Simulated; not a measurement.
Base system: CdTe in the zinc blende structure (space group F-43m, No. 216; a = 6.6186 Å).

Structures relaxed with PBE (plane waves to 420 eV, PAW, no spin-orbit coupling), earlier PAW set.

Base:

Simulated powder pattern, Mo Kα, λ = 0.71073 Å (kinematic, ideal powder, no thermal factors, no anomalous dispersion; the 14 strongest lines at most, above 2 %, up to 2θ = 40°):

| 2θ (°) | I/Imax (%) | hkl |
|---|---|---|
| 10.67 | 100 | (111) |
| 17.47 | 86 | (220) |
| 20.52 | 55 | (311) |
| 24.80 | 16 | (400) |
| 27.07 | 25 | (331) |
| 30.50 | 34 | (422) |
| 32.40 | 19 | (511) |
| 35.36 | 10 | (440) |
| 37.04 | 18 | (531) |
| 39.70 | 14 | (620) |

Modification: full substitution Te → Ni, then cell and atoms are relaxed.

After the change:

Simulated powder pattern, Mo Kα, λ = 0.71073 Å (kinematic, ideal powder, no thermal factors, no anomalous dispersion; the 14 strongest lines at most, above 2 %, up to 2θ = 40°):

```tsv
2θ (°)	d (Å)	I/Imax (%)	hkl
12.17	3.353	100	(111)
14.06	2.903	7.3	(200)
19.94	2.053	76	(220)
23.42	1.751	51	(311)
24.48	1.676	2.2	(222)
28.34	1.452	13	(400)
30.94	1.332	21	(331)
31.77	1.298	3.0	(420)
34.89	1.185	26	(422)
37.08	1.118	15	(511)
```

The indices refer to each structure's own conventional cell; one index is shown for lines that coincide.

No phonon test of stability was made. As relaxed here, CdNi is a hypothetical phase, not in the database extracts checked. Starting moments died away, wholly or in part, for Te → Ni; another magnetic solution may exist. The final runs are not spin-polarised.

The program is an electronic-structure code.
